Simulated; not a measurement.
For PbSe (Cmcm, No. 63, 4 atoms in the cell; start mp-1063670; high-pressure phase), PBE-D3(BJ) (plane waves, PAW) gives:

| Item | Result |
|---|---|
| volume per atom | 28.06 Å³/atom |
| cohesive energy | 3.67 eV/atom |
| formation enthalpy | -0.518 eV/atom |

### Question
What does r²SCAN+rVV10 (PAW) give for the same quantities?

### Answer

- equilibrium volume per atom: 28.41 Å³/atom (goes up by 1.2 %)
- cohesive energy: 3.54 eV/atom (shrinks by 0.13 eV/atom)
- formation enthalpy: -0.634 eV/atom (moves by -0.116 eV/atom)

Changes are worked out from the printed values.

Unless a cell is named, each level is at its own relaxed cell (PBE-D3(BJ) 28.06, r²SCAN+rVV10 28.41 Å³/atom).

Levels without +SOC leave out spin–orbit coupling, which shifts energies and cells of such heavy elements.

Caveats: a distance lies near a switch of the dispersion term, which can move the cell (PBE-D3(BJ)); the relaxation could not lower the start's symmetry, so the cell can be a saddle point above a distorted one (PBE-D3(BJ), r²SCAN+rVV10). The program's density-functional and Hartree–Fock values are scalar-relativistic unless marked +SOC, with PAW data made under PBE.

A start named mp-… is a Materials Project structure, which need not be a measured phase.
